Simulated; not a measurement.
Results of PBE-D3(BJ) (plane waves, PAW) for LiAlO2 (R-3m, No. 166, 4 atoms in the cell; start mp-8001; another space group than a measured phase of this formula).

Run with plane-wave cutoff 500 eV, 16×16×16 k mesh, Fermi–Dirac smearing 0.05 eV, scalar-relativistic PAW data made under PBE.

Cell (relaxed at this level):

```yaml
crystal:
  lattice:
    - [1.39967, 0.80810, 4.69996]
    - [-1.39967, 0.80810, 4.69996]
    - [0.00000, -1.61619, 4.69996]
  atoms:
    - { symbol: Li, position: [0.00000, 0.00000, 0.00000] }
    - { symbol: Al, position: [0.50000, 0.50000, 0.50000] }
    - { symbol: O, position: [0.23951, 0.23951, 0.23951] }
    - { symbol: O, position: [0.76049, 0.76049, 0.76049] }
```

**Question.** Predict the band gap.

**Answer.** 
band gap: 6.53 eV (on the SCF k mesh)

Note: the relaxation could not lower the start's symmetry, so the cell can be a saddle point above a distorted one.

The computed numbers hold no vibrational or temperature effects.

The result took around 50 core-seconds (rough).

A start named mp-… is a Materials Project structure, which need not be a measured phase.
